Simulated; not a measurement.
Consider a 20-atom cell of Bi2(Te,Se)3 started in the tetradymite structure, site fractions Te 0.667, Se 0.333, short-range order -1.25 in the first shell of the mixed sites (0 is random, a negative value favours unlike neighbours), space group R3m at the start. Se fills one of the two outer layers of each quintuple layer, a hypothetical order: in the known compound Bi2Te2Se it sits in the middle layer. Its start:

```yaml
crystal:
  lattice:
    - [8.69333, 0.00000, 0.00000]
    - [-4.34667, 7.52865, 0.00000]
    - [0.00000, -2.50955, 10.01111]
  atoms:
    - { symbol: Bi, position: [0.20000, 0.40000, 0.20000] }
    - { symbol: Bi, position: [0.20000, 0.90000, 0.20000] }
    - { symbol: Bi, position: [0.70000, 0.40000, 0.20000] }
    - { symbol: Bi, position: [0.70000, 0.90000, 0.20000] }
    - { symbol: Bi, position: [0.30000, 0.60000, 0.80000] }
    - { symbol: Bi, position: [0.30000, 0.10000, 0.80000] }
    - { symbol: Bi, position: [0.80000, 0.60000, 0.80000] }
    - { symbol: Bi, position: [0.80000, 0.10000, 0.80000] }
    - { symbol: Te, position: [0.00000, 0.00000, 0.00000] }
    - { symbol: Te, position: [0.00000, 0.50000, 0.00000] }
    - { symbol: Te, position: [0.50000, 0.00000, 0.00000] }
    - { symbol: Te, position: [0.50000, 0.50000, 0.00000] }
    - { symbol: Se, position: [0.10550, 0.21100, 0.63300] }
    - { symbol: Se, position: [0.10550, 0.71100, 0.63300] }
    - { symbol: Se, position: [0.60550, 0.21100, 0.63300] }
    - { symbol: Se, position: [0.60550, 0.71100, 0.63300] }
    - { symbol: Te, position: [0.39450, 0.78900, 0.36700] }
    - { symbol: Te, position: [0.39450, 0.28900, 0.36700] }
    - { symbol: Te, position: [0.89450, 0.78900, 0.36700] }
    - { symbol: Te, position: [0.89450, 0.28900, 0.36700] }
```

The mixing enthalpy is taken against the end members in the tetradymite type, relaxed in the same cell and mesh.

The numbers are results of PBE+D3(BJ) (plane waves to 420 eV, PAW), not measurements. No spin–orbit coupling; with elements this heavy it can move edges by tenths of an eV. Its k-point mesh 3×3×3, Fermi–Dirac width 0.01 eV.

```csv
end member,weight,volume per atom (Å³),PBE gap (eV)
Bi2Te3,0.667,33.77,0.29
Bi2Se3,0.333,28.20,0.18
```

Q: Predict the alloy's volume, bond lengths, mixing enthalpy and gap.

A: The volume per atom is 31.69 Å³ and the Bi–Te bonds comes out as 3.171 Å on average, from 3.045 to 3.261 (36). The Bi–Se bonds is 2.904 Å on average, from 2.904 to 2.905 (12) and the mixing enthalpy per site of the mixed sublattice is 23 meV. The departure of the mean lattice parameter from Vegard's line is -0.2 % and the PBE gap over the mesh and listed points off it is 0.40 eV.
